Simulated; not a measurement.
Ag on the Zn site in wurtzite ZnO: one set of geometries, relaxed with PBE, evaluated (PAW, plane waves to 420 eV, 500 eV under r2SCAN) with PBE, r2SCAN.

Details: 96-site cell; 2×2×2 shifted k-points; start: the Zn site; charged states image-corrected; not converged in cell size; flagged in the runs: a host whose relaxation on this sampling wasn't shown to rest, a strain field that reaches the edge of the cell.

```tsv
quantity	PBE	r2SCAN
host gap (eV)	0.74	1.17
ε(0/−1) above the VBM (eV)	0.47	0.51
neutral formation energy against fcc Ag, hcp Zn (eV)	3.90	4.02
largest moment on one atom at charge 0 (μB)	0.23	0.26
```

PBE narrows the gap by 0.43 eV against r2SCAN, the highest level run, and puts the level shown 0.040 eV lower above the valence-band maximum (from the rounded values).

The program is an electronic-structure code.
